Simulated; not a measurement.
Results of LDA (plane waves, PAW) for cubic perovskite RbZnF3.

Numerical settings: plane-wave cutoff 520 eV, 8×8×8 k mesh, Fermi–Dirac smearing 0.01 eV, scalar-relativistic PAW data made under PBE.

The cell is scaled about its equilibrium volume:

| V (Å³/atom) | P (GPa) | direct gap at Γ (eV) | smallest gap on the k mesh (eV) |
|---|---|---|---|
| 12.276 | 6.87 | 6.077 | 4.055 |
| 12.537 | 4.33 | 5.886 | 3.978 |
| 12.798 | 2.06 | 5.704 | 3.905 |
| 13.059 | 0.05 | 5.530 | 3.836 |
| 13.321 | -1.75 | 5.363 | 3.769 |
| 13.582 | -3.35 | 5.202 | 3.706 |
| 13.843 | -4.77 | 5.048 | 3.645 |

The fundamental gap (3.83 eV at the equilibrium volume, with added k points) lies elsewhere than Γ–Γ.

Note: the volume lies 7 % below that of the published cell.

Spin–orbit coupling is not included.

The program is a quantum-chemistry and plane-wave code.
